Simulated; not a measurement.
The reference is AlN in the zinc blende structure (space group F-43m, No. 216; a = 4.3777 Å). Axes: x, y, z lie along the cube axes.

Method: PBEsol (plane waves to 420 eV, PAW, no SOC).

Base values:

* **Band gap**: 3.19 eV

One thing is altered: a pure shear with ε_xy = ε_yx = -0.0245, atoms relaxed at fixed cell.

Question: What happens to the largest internal atomic displacement?

Answer: The largest internal atomic displacement comes out as 0.015 Å.

Question: Estimate the effect on the band gap.

Answer: The band gap drops by 0.29 eV (3.19 eV → 2.90 eV).

The cells carry an imposed strain or load. No phonon test of stability was made. This is not the structure that AlN has at room temperature and ambient pressure.

The program is a first-principles code.
